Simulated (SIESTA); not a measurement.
SIESTA run on NiSi2 (P1, 3 atoms in the cell): self-consistent single point.

Method of the run: GGA PBE, numerical atomic orbitals DZP, PseudoDojo PBE standard norm-conserving potentials (rewritten from UPF to PSML) run with SIESTA.

```xyz
3
Lattice="0.0000 2.7050 2.7050 2.7050 0.0000 2.7050 2.7050 2.7050 0.0000" Properties=species:S:1:pos:R:3 pbc="T T T"
Si     1.3729     1.3675     1.4145
Si     4.1603     4.0653     3.9813
Ni    -0.1232    -0.0228     0.0142
```

Reference input (self-consistent single point, DFT, GGA PBE, numerical atomic orbitals DZP, PseudoDojo PBE standard norm-conserving potentials (rewritten from UPF to PSML)): XC.functional = GGA; XC.authors = PBE; potentials = PseudoDojo PBE standard; PAO.BasisSize = DZP; PAO.EnergyShift = 0.005 Ry; MeshCutoff = 300 Ry; kgrid.MonkhorstPack = 7 7 7; OccupationFunction = MP; OccupationMPOrder = 0; ElectronicTemperature = 100 meV; MaxSCFIterations = 150; SCF.Mixer.Method = Pulay. This run's input differs from it in these lines:

```diff
@@ -27,3 +27,3 @@
 PAO.EnergyShift              0.005 Ry
-MeshCutoff                   300 Ry
+MeshCutoff                   100 Ry
 %block kgrid.MonkhorstPack
```

Output (repeated stretches shortened):

```
        iscf     Eharris(eV)        E_KS(eV)     FreeEng(eV)     dDmax    Ef(eV) dHmax(eV)
   scf:    1    -4744.009772    -4784.026844    -4784.030739  1.430916 -3.298183 24.364017
   scf:    2    -4767.936120    -4790.606609    -4790.609588  0.403897 -5.279289 16.370685
   scf:    3    -4798.264745    -4796.001206    -4796.005577  0.174307 -4.667367  2.624038
   scf:    4    -4790.255026    -4794.450997    -4794.455724  0.094251 -4.028737  9.039965
   scf:    5    -4795.838226    -4796.161940    -4796.166603  0.085241 -4.613728  1.440905
   [... 2 lines left out ...]
   scf:    8    -4796.207365    -4796.207380    -4796.212250  0.000424 -4.531185  0.012070
   scf:    9    -4796.207385    -4796.207383    -4796.212251  0.000091 -4.531361  0.007549
   scf:   10    -4796.207385    -4796.207384    -4796.212252  0.000033 -4.531636  0.002681
   scf:   11    -4796.207384    -4796.207384    -4796.212253  0.000026 -4.531824  0.000642
SCF Convergence by DM+H criterion
max |DM_out - DM_in|         :     0.0000256884
max |H_out - H_in|      (eV) :     0.0006419424
SCF cycle converged after 11 iterations

Using DM_out to compute the final energy and forces

siesta: E_KS(eV) =            -4796.2074

siesta: E_KS - E_eggbox =     -4796.2074

siesta: Atomic forces (eV/Ang):
     1   -0.514014   -0.074907   -0.646554
     2   -1.398019    0.243835    0.892276
     3    1.925382   -0.158222   -0.268806
   Tot    0.013349    0.010706   -0.023084
   Max    1.925382
   Res    0.900759    sqrt( Sum f_i^2 / 3N )
   Max    1.925382    constrained

Stress tensor Voigt[x,y,z,yz,xz,xy] (kbar):      -54.28      -74.17      -84.40      -37.82        3.60       26.00
(Free)E + p*V (eV/cell)    -4794.4592
Target enthalpy (eV/cell)    -4796.2123

   [... lines left out ...]
siesta: FreeEng =     -4796.212253
siesta: Cell volume =         39.585105 Ang**3
siesta:          70.95276047        114.58915243  kBar
   [... lines left out ...]
   3 17.588   1.941  -0.577   0.328   2.004   2.005   2.005   0.438   0.442
              0.439   1.795   1.788   1.986   1.797   1.984  -0.137  -0.134

             -0.190  -0.137  -0.188

mulliken: Qtot =       26.000

Mulliken Atomic Populations:
Atom #   charge [q] valence [e]  Species
     1    -0.197745    4.197745  Si
     2    -0.214186    4.214186  Si
     3     0.411931   17.588069  Ni
 Total     0.000000
```

The run converged in 11 iterations. Against the reference run the free energy goes down by 74.2 meV/atom, the pressure goes from 5.94 to 7.10 GPa and the largest force moves little (1.949 to 1.950 eV/Å).

The starting cell has typed, rounded lattice constants, without a prior relaxation at this level. Its atoms were displaced at random from the sites of space group no. 225. Spin polarisation is off. Values carry the incompleteness of an atom-centred basis. Forces in this geometry exceed 1 eV/Å.

Cost on one core of a shared machine: roughly 30 s.
